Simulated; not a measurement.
## CdSe, element substitutions

The parent structure is CdSe in the zinc blende structure (space group F-43m, No. 216; a = 6.196 Å).

Each row replaces one element on all its sites; cell and atoms are relaxed.

Level of theory: PBE (PAW, without spin-orbit coupling).

```json
[
 {"change": "base", "volume per atom": "29.74 Å³", "band gap": "0.49 eV"},
 {"change": "Se → Te", "volume per atom": "36.23 Å³", "band gap": "0.59 eV"},
 {"change": "Se → Ir", "volume per atom": "27.67 Å³", "band gap": "zero"},
 {"change": "Cd → In", "volume per atom": "35.79 Å³", "band gap": "zero"},
 {"change": "Cd → Hg", "volume per atom": "30.66 Å³", "band gap": "zero"}
]
```

Spin-orbit coupling, missing from the scalar runs, can matter with Hg and Te. No phonon test of stability was made. As relaxed here, CdIr and InSe are hypothetical phases, not in the database extracts checked. The final runs are not spin-polarised. An odd electron count without spin: CdIr and InSe. CdIr has a high density of states at the Fermi level and may be magnetic at this level. The zero or small gap of HgSe can change with the level of theory.
